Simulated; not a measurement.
# A computed series for CdTe: response to strain

Start from CdTe in the rock salt structure (space group Fm-3m, No. 225; a = 6.024 Å; a model cell; relaxed with 0.1 eV smearing). Axes: x, y, z lie along the cube axes.

Strains are applied to the cell and any free atomic positions relax; under stress the whole cell relaxes.

Level of theory: plane-wave PAW DFT at the PBE-D3(BJ) level (unnamed code 420 eV), no spin-orbit coupling.

Notes on the quantities. energy relative to the base: free energy F.

```csv
variant,energy relative to the base,shortest interatomic distance,space group
base,0 meV/atom,3.012 Å,Fm-3m (No. 225)
isotropic strain −0.97 %,+4.1 meV/atom,2.983 Å,Fm-3m (No. 225)
isotropic strain +4.98 %,+85 meV/atom,3.162 Å,Fm-3m (No. 225)
"uniaxial stress, 0.5 GPa compression along z",+0.2 meV/atom,2.996 Å,I4/mmm (No. 139)
"uniaxial stress, 5 GPa compression along x",+17 meV/atom,2.885 Å,I4/mmm (No. 139)
```

Beyond what the load breaks, stability against distortions was not tested. The base started in Pnma and relaxed to Fm-3m at this level. The final runs are not spin-polarised. This is not the structure that CdTe has at room temperature and ambient pressure.
